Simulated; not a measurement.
Consider CaS in the rock salt structure (space group Fm-3m, No. 225; a = 5.633 Å). Axes: x, y, z lie along the cube axes.

Computed with PBEsol (plane waves to 420 eV, PAW, spin-orbit coupling left out).

One thing is altered: the cell is scaled by 0.9850 in all directions; the atoms relax in the strained cell.

Task: Predict the stress tensor and what it implies for the stiffness.

Result: Stress of the strained cell less that of the base (GPa, compression positive):
```
   3.07    0.00    0.00
   0.00    3.07    0.00
   0.00    0.00    3.07
```

Then B = −ΔP/(ΔV/V₀) with ΔV/V₀ = -0.0443 gives secant stiffness values (nonlinear terms included at this strain): B ≈ 69 GPa.

As a check, the harmonic strain energy −½ V₀ Δσ:ε is 9.6 meV/atom; the computed energy rise is 9.1 meV/atom.

No phonon test of stability was made.

The program is a code for electronic structure.
